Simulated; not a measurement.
The parent structure is ZnSiP₂ in the chalcopyrite structure (space group I-42d, No. 122; a = 5.419 Å, c = 10.539 Å). Axes: x, y, z lie along a, b, c of the conventional cell.

Now apply this change: uniaxial stress, 8 GPa tension along z; all other stress components relax to zero.

Levels (PAW): PBE (420 eV, no spin-orbit coupling); r2SCAN (500 eV, without spin-orbit coupling); HSE06 (420 eV, no spin-orbit coupling); PBE+SOC (420 eV, with spin-orbit coupling).

One geometry, relaxed with PBE, under each level:

The valence-band top lists the three highest levels at Γ (Kramers pairs under SOC), from the VBM.

| level | band gap | lowest conduction level above the VBM at special points | valence-band top at Γ | pressure |
|---|---|---|---|---|
| PBE | 1.24 eV | M 1.39 eV; S 1.47 eV; S₀ 1.47 eV; X 1.52 eV | 0.00, 0.00, -0.37 eV | -2.67 GPa |
| r2SCAN | 1.47 eV | M 1.62 eV; S 1.70 eV; S₀ 1.70 eV; X 1.84 eV | – | -4.69 GPa |
| HSE06 | 1.90 eV | M 2.04 eV; S 2.18 eV; S₀ 2.18 eV; Γ 2.44 eV | – | – |
| PBE+SOC | 1.22 eV | M 1.37 eV; S 1.45 eV; S₀ 1.45 eV; X 1.50 eV | 0.00, -0.04, -0.39 eV | -2.67 GPa |

Single points use the geometry relaxed with PBE. Their cutoffs differ, which shifts pressures a little. HSE06 gaps are upper bounds (no full band path). Differences between runs with and without spin-orbit coupling are approximate. Load acts through the strain it causes; cell and atoms are relaxed under it. Beyond what the load breaks, stability against distortions was not tested.
